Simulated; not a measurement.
# Several settings converged on BeO (P6_3mc, 4 atoms in the cell)

```yaml
crystal:
  lattice:
    - [1.34595, -2.33125, 0.00000]
    - [1.34595, 2.33125, 0.00000]
    - [0.00000, 0.00000, 4.36686]
  atoms:
    - { symbol: Be, position: [0.66667, 0.33333, 0.50000] }
    - { symbol: Be, position: [0.33333, 0.66667, 0.00000] }
    - { symbol: O, position: [0.66667, 0.33333, 0.87800] }
    - { symbol: O, position: [0.33333, 0.66667, 0.37800] }
```

Base method: PBE (plane waves, PAW).

Base settings: basis.ecutwfc = 420 eV; kpoints.mp_grid.grid = 10 10 6; hamiltonian.xc = pbe; hamiltonian.pseudopotentials = {kind: paw} (the program's default PAW files); scf.occupations.method = fermi_dirac; scf.occupations.width = 0.05 eV.

Core times come from one kind of shared machine, to one figure; runs under 30 s give none.

**Zone-centre phonons against the cutoff**

In this ladder: scf.occupations.method = fixed; scf.occupations.width = default; phonons.method = dfpt; phonons.dielectric = true; phonons.rigid_motions = translations.

The mesh stays at the base's, so the ladder's end is converged at best in this setting alone.

Frequencies are those of the unrelaxed cell, without the LO-TO term of polar crystals.

Only quantities that move along the ladder and can be compared are tabulated.

ε∞ and Born charges come from the same 10 10 6 mesh.

| basis.ecutwfc | highest zone-centre frequency (cm⁻¹) | lowest optical frequency (cm⁻¹) | largest Born charge (mean of the diagonal) (e) | mean ε∞ |
|---|---|---|---|---|
| 210 eV | 898.3 | 313.3 | 1.773 | 3.199 |
| 250 eV | 897.0 | 333.8 | 1.806 | 3.120 |
| 295 eV | 881.8 | 331.9 | 1.814 | 3.100 |
| 355 eV | 874.4 | 326.9 | 1.813 | 3.094 |
| 420 eV | 874.9 | 328.6 | 1.812 | 3.093 |
| 505 eV | 875.0 | 328.5 | 1.812 | 3.094 |
| 630 eV | 875.0 | 328.6 | 1.812 | 3.094 |

Coarsest basis.ecutwfc that holds the highest zone-centre frequency within 5 cm⁻¹ of the last step, with all finer ones: 355 eV; the step before is off by 6.8 cm⁻¹.

Coarsest basis.ecutwfc that holds the mean ε∞ within 0.01 of the last step, with all finer ones: 295 eV; the step before is off by 0.026.

Coarsest basis.ecutwfc that holds the largest Born charge (mean of the diagonal) within 0.01 e of the last step, with all finer ones: 250 eV; the step before is off by 0.039 e.

Two neighbours can agree and both be off: 210 eV and 250 eV differ by 1.4 cm⁻¹ in the highest zone-centre frequency, yet lie about 22 cm⁻¹ from the last step.

**The q mesh of the phonons**

In this ladder: kpoints.mp_grid.grid = 12 12 6; scf.occupations.method = fixed; scf.occupations.width = default; phonons.method = dfpt; phonons.dielectric = true; phonons.rigid_motions = translations.

Only quantities that move along the ladder and can be compared are tabulated.

Thermal sums run over frequencies interpolated from this q mesh.

```tsv
phonons.qmesh	zero-point energy (meV/atom)	vibrational free energy at 300 K (meV/atom)	core time / last (rough)
1 1 1	105.62	94.01	0.1
2 2 2	115.47	108.55	0.3
3 3 3	115.55	108.62	1
```

Coarsest phonons.qmesh that holds the vibrational free energy at 300 K within 1 meV/atom of the last step, with all finer ones: 2 2 2, at about 0.3 of the last step's time; the step before is off by 15 meV/atom.

Coarsest phonons.qmesh that holds the zero-point energy within 1 meV/atom of the last step, with all finer ones: 2 2 2, at about 0.3 of the last step's time; the step before is off by 9.9 meV/atom.

On the base run: the starting cell has typed, rounded lattice constants, without a prior relaxation at this level. Its lattice was rescaled by up to half a per cent. In the base run, with a pressure of about 5 GPa the cell is away from its equilibrium volume at this level.

Keys are those of the program.
